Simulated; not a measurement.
A computed series for FeSb2: response to strain

Base system: FeSb$_{2}$ (space group Pnnm, No. 58; non-magnetic).

```
CELL_PARAMETERS angstrom
      5.77299     0.00000     0.00000
      0.00000     6.42945     0.00000
      0.00000     0.00000     3.11896
ATOMIC_POSITIONS crystal
  Fe 0.00000 0.00000 0.00000
  Fe 0.50000 0.50000 0.50000
  Sb 0.19098 0.35355 0.00000
  Sb 0.80902 0.64645 0.00000
  Sb 0.69098 0.14645 0.50000
  Sb 0.30902 0.85355 0.50000
```

Cartesian axes are those of the cell as printed.

Strains are applied to the cell and any free atomic positions relax; under biaxial strain the out-of-plane vector relaxes too.

All numbers come from PBEsol (PAW, spin-orbit coupling left out).

Notes on the quantities. energy relative to the base: free energy F; pressure: mean of the normal stresses, compression positive.

```json
[
 {"case": "base", "energy relative to the base": "0 meV/atom", "pressure": "0.0 GPa", "volume per atom": "19.29 Å³"},
 {"case": "biaxial strain −0.53 %, plane normal [001], relaxed out of plane", "energy relative to the base": "–", "pressure": "1.1 GPa", "volume per atom": "19.15 Å³"},
 {"case": "uniaxial strain ε_yy = −5.73 %", "energy relative to the base": "+60 meV/atom", "pressure": "9.1 GPa", "volume per atom": "18.19 Å³"},
 {"case": "uniaxial strain ε_yy = −0.55 %", "energy relative to the base": "+0.5 meV/atom", "pressure": "0.7 GPa", "volume per atom": "19.19 Å³"},
 {"case": "uniaxial strain ε_zz = −5.70 %", "energy relative to the base": "+48 meV/atom", "pressure": "7.4 GPa", "volume per atom": "18.19 Å³"}
]
```

Stability against distortions was not tested. Starting moments died away, wholly or in part, for the base; another magnetic solution may exist. The final runs are not spin-polarised.
